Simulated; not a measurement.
## ZnS, response to strain

Start from ZnS in the wurtzite structure (space group P6_3mc, No. 186; a = 3.807 Å, c = 6.246 Å). Axes: x lies along a and z along c of the hexagonal cell.

Strains are applied to the cell and any free atomic positions relax; under biaxial strain the out-of-plane vector relaxes too; under stress the whole cell relaxes.

All numbers come from plane-wave PAW DFT at the r2SCAN level (unnamed code 500 eV), no spin-orbit coupling, earlier PAW set.

Notes on the quantities. energy relative to the base: free energy F.

```json
[
 {"change": "base", "volume per atom": "19.60 Å³", "electron mass": "0.18 mₑ along c, 0.21 mₑ across (at Γ)", "energy relative to the base": "0 meV/atom"},
 {"change": "biaxial strain −2.15 %, plane normal [001], relaxed out of plane", "volume per atom": "19.01 Å³", "electron mass": "0.16 mₑ out of plane, 0.23 mₑ in plane (at Γ)", "energy relative to the base": "–"},
 {"change": "biaxial strain +0.59 %, plane normal [001], relaxed out of plane", "volume per atom": "19.77 Å³", "electron mass": "0.18 mₑ out of plane, 0.20 mₑ in plane (at Γ)", "energy relative to the base": "–"},
 {"change": "isotropic strain −1.69 %", "volume per atom": "18.62 Å³", "electron mass": "0.18 mₑ along c, 0.22 mₑ across (at Γ)", "energy relative to the base": "+13 meV/atom"},
 {"change": "uniaxial strain ε_xx = +4.55 %", "volume per atom": "20.49 Å³", "electron mass": "0.20 mₑ along y, 0.18 mₑ across (at Γ)", "energy relative to the base": "+15 meV/atom"},
 {"change": "uniaxial strain ε_yy = −3.50 %", "volume per atom": "18.91 Å³", "electron mass": "0.21 mₑ along x, 0.23 mₑ along y, 0.17 mₑ along z (at Γ)", "energy relative to the base": "+9.8 meV/atom"},
 {"change": "uniaxial strain ε_zz = −1.08 %", "volume per atom": "19.39 Å³", "electron mass": "0.18 mₑ along z, 0.21 mₑ across (at Γ)", "energy relative to the base": "+1.1 meV/atom"},
 {"change": "uniaxial strain ε_zz = +3.93 %", "volume per atom": "20.37 Å³", "electron mass": "0.16 mₑ along z, 0.21 mₑ across (at Γ)", "energy relative to the base": "+14 meV/atom"},
 {"change": "tensor shear ε_xy = +3.10 %", "volume per atom": "19.58 Å³", "electron mass": "–", "energy relative to the base": "+8.1 meV/atom"},
 {"change": "uniaxial stress, 5 GPa tension along x", "volume per atom": "20.03 Å³", "electron mass": "0.21 mₑ along y, 0.18 mₑ across (at Γ)", "energy relative to the base": "+18 meV/atom"}
]
```

The levels and masses belong to the bands next to the band gap. Effective masses come from finite differences of ±0.01 Å⁻¹. Stability under load was not tested beyond the relaxation.
